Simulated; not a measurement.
The parent structure is Mo in the bcc (W type) structure (space group Im-3m, No. 229; a = 3.161 Å; relaxed with 0.1 eV smearing). Axes: x, y, z lie along the cube axes.

Method: DFT with PBE, PAW potentials and a 420 eV plane-wave cutoff, without spin-orbit coupling.

One thing is altered: the cell is compressed by 1.00 % along z with no lateral relaxation, atoms relaxed at fixed cell.

Question: Predict the stress tensor and what it implies for the stiffness.

Answer: Stress of the strained cell less that of the base (GPa, compression positive):
```
    1.6     0.0     0.0
    0.0     1.6     0.0
    0.0     0.0     4.7
```

Then −Δσ_ii/ε with ε = -0.0100 gives relaxed-ion elastic constants: C33 ≈ 474 GPa, C13 ≈ 165 GPa and C23 ≈ 165 GPa.

No phonon test of stability was made. All final runs are without spin polarisation.
